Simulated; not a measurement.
Start of a relaxation of (CaTe)6/(KBr)6 rock salt (001) superlattice on CaTe:

```
CELL_PARAMETERS angstrom
      4.51994     0.00000     0.00000
      0.00000     4.51994     0.00000
      0.00000     0.00000    39.87935
ATOMIC_POSITIONS crystal
  Ca 0.00000 0.00000 0.00000
  Te 0.50000 0.50000 0.00000
  Ca 0.50000 0.50000 0.08014
  Te 0.00000 0.00000 0.08014
  Ca 0.00000 0.00000 0.16028
  Te 0.50000 0.50000 0.16028
  Ca 0.50000 0.50000 0.24042
  Te 0.00000 0.00000 0.24042
  Ca 0.00000 0.00000 0.32056
  Te 0.50000 0.50000 0.32056
  Ca 0.50000 0.50000 0.40070
  Te 0.00000 0.00000 0.40070
  K  0.00000 0.00000 0.48403
  Br 0.50000 0.50000 0.48403
  K  0.50000 0.50000 0.57056
  Br 0.00000 0.00000 0.57056
  K  0.00000 0.00000 0.65709
  Br 0.50000 0.50000 0.65709
  K  0.50000 0.50000 0.74361
  Br 0.00000 0.00000 0.74361
  K  0.00000 0.00000 0.83014
  Br 0.50000 0.50000 0.83014
  K  0.50000 0.50000 0.91667
  Br 0.00000 0.00000 0.91667
```

All values below come from PBE (plane waves to 420 eV, PAW). Spin–orbit coupling is left out. Its k-point mesh 5×5×1, Fermi–Dirac width 0.01 eV.

Held fixed: cell quantities a, b, angles; free forces relaxed under 0.02 eV/Å.

### Question
What does it relax into, and how much energy is released?

### Answer
The energy falls by 0.036 eV, and the end has space group P4/nmm, which the start had and the run cannot lower.

```
CELL_PARAMETERS angstrom
      4.51994     0.00000     0.00000
      0.00000     4.51994     0.00000
      0.00000     0.00000    39.77011
ATOMIC_POSITIONS crystal
  Ca 0.00000 0.00000 0.99994
  Te 0.50000 0.50000 0.99958
  Ca 0.50000 0.50000 0.07971
  Te 0.00000 0.00000 0.07987
  Ca 0.00000 0.00000 0.16021
  Te 0.50000 0.50000 0.16012
  Ca 0.50000 0.50000 0.24049
  Te 0.00000 0.00000 0.24058
  Ca 0.00000 0.00000 0.32099
  Te 0.50000 0.50000 0.32083
  Ca 0.50000 0.50000 0.40076
  Te 0.00000 0.00000 0.40112
  K  0.00000 0.00000 0.48692
  Br 0.50000 0.50000 0.48277
  K  0.50000 0.50000 0.57064
  Br 0.00000 0.00000 0.57193
  K  0.00000 0.00000 0.65758
  Br 0.50000 0.50000 0.65709
  K  0.50000 0.50000 0.74312
  Br 0.00000 0.00000 0.74361
  K  0.00000 0.00000 0.83006
  Br 0.50000 0.50000 0.82877
  K  0.50000 0.50000 0.91378
  Br 0.00000 0.00000 0.91793
```
